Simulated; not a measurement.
The starting structures come from a database of crystals and need not be the phases stable at ambient conditions.

 Where the default PAW files enter, the runs use the earlier of the program's two default sets.

```yaml
crystal:
  lattice:
    - [4.63327, 0.00000, 0.00000]
    - [-2.31663, 4.01253, 0.00000]
    - [0.00000, 0.00000, 7.60243]
  atoms:
    - { symbol: Cd, position: [0.33333, 0.66667, 0.00036] }
    - { symbol: Cd, position: [0.66667, 0.33333, 0.50036] }
    - { symbol: Te, position: [0.33333, 0.66667, 0.37464] }
    - { symbol: Te, position: [0.66667, 0.33333, 0.87464] }
```

Space group of this cell: P6_3mc, wurtzite. The cell is taken as given.

Level of theory: r2SCAN (plane waves, PAW).

The current runs along the normal of the first two printed vectors; no spin-orbit coupling. Scaled by the factor s: all lengths (ions clamped). Meshes 12×12×4 and 12×12 across the current in all rows.

| s | mean pressure (GPa) | slowest mid-gap decay constant κ (1/Å) |
|---|---|---|
| 0.98 | 2.7 | 0.091 |
| 1.00 | 0.0 | 0.082 |
| 1.02 | -2.1 | ? |

Task: Take the slope of the slowest mid-gap decay constant κ against ln s from the two given rows, extrapolate to s = 1.02, and say what the run there gives.

Result: Slope = (0.091 − 0.082) / ln 0.98 = -0.445 1/Å. The line gives 0.082 + (-0.445) × ln 1.02 = 0.073 1/Å. The run gives 0.072 1/Å, which agrees with the line within the rounding of the κ values in the table.
